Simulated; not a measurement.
# CsPbBr3: response to strain

Take CsPbBr3 in the cubic perovskite structure (space group Pm-3m, No. 221; a = 6.003 Å) as the base. Axes: x, y, z lie along the cube axes.

Strains are applied to the cell and any free atomic positions relax; under biaxial strain the out-of-plane vector relaxes too.

The values are results of PBE/PAW, without spin-orbit coupling, not measurements.

| biaxial strain, plane normal [001], relaxed out of plane (%) | out-of-plane strain (%) |
|---|---|
| 0 | 0.00 |
| 0.6 | -0.18 |
| 1.2 | -0.36 |
| 1.8 | -0.54 |
| 2.4 | ? |
| 3 | -0.87 |

Task: Fit ε⊥ = −νε + γε² (strains in %) to the rows shown and predict the withheld row.

Result: Least squares on the printed values gives ν = 0.31 (the biaxial Poisson response) and γ = 0.006 (largest residual 0.00 %); this predicts -0.71 %, and the run gives -0.71 %, in agreement.

Stability against distortions was not tested. Many cubic perovskites are stable only at high temperature; tilts and polar distortions were not tested. This is not the structure that CsPbBr3 has at room temperature and ambient pressure.
